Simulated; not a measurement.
Consider ZrSe₂ in the CdI2 type structure (space group P-3m1, No. 164; layered, stacked along the Cartesian z axis).

```
ZrSe2
1.0
    3.73508     0.00000     0.00000
   -1.86754     3.23467     0.00000
    0.00000     0.00000     6.03154
Zr Se
1 2
Direct
  0.00000   0.00000   0.00000
  0.33333   0.66667   0.26507
  0.66667   0.33333   0.73493
```

Cartesian axes are those of the cell as printed.

Level of theory: PBE-D3(BJ), no spin-orbit coupling.

For the base:

* **Shortest interatomic distance**: 2.684 Å

The change: the cell is compressed by 3.00 % along x with no lateral relaxation; the atoms relax in the strained cell.

Estimate the effect on the shortest interatomic distance.

The shortest interatomic distance shrinks by 0.017 Å (2.684 Å → 2.667 Å).

What does the calculation give for the energy relative to the base after the change?

The energy increases by 7.8 meV/atom.

Whether these cells are dynamically stable was not tested. The final runs are not spin-polarised.
